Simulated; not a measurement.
Cs2AgBiBr6, pressure series

The parent structure is Cs$_{2}$AgBiBr$_{6}$ (space group Fm-3m, No. 225; a = 10.996 Å).

Cell and atoms are relaxed at each pressure.

All numbers come from LDA (plane waves to 420 eV, PAW, scalar-relativistic without spin-orbit coupling).

| pressure (GPa) | volume per atom (Å³/atom) |
|---|---|
| -2 | 35.799 |
| -1 | 34.355 |
| 0 | 33.242 |
| 0.3 | 32.939 |
| 1.5 | ? |
| 3 | 30.850 |
| 5 | 29.687 |
| 7.5 | 28.522 |
| 10 | 27.563 |

**Question.** Fit the third-order Birch–Murnaghan form P(V) = (3B₀/2)[(V₀/V)^(7/3) − (V₀/V)^(5/3)]·[1 + (3/4)(B₀′ − 4)((V₀/V)^(2/3) − 1)] (squares taken in P) to the rows shown and predict the withheld row.

**Answer.** Least squares on the printed values gives V₀ = 33.249 Å³/atom, B₀ = 32.9 GPa, B₀′ = 5.1; this predicts 31.913 Å³/atom, and the run gives 31.907 Å³/atom, 0.006 lower.

Load acts through the strain it causes; cell and atoms are relaxed under it. Stability against distortions was not tested. Competing high-pressure phases were not computed.

The program is a code for electronic structure.
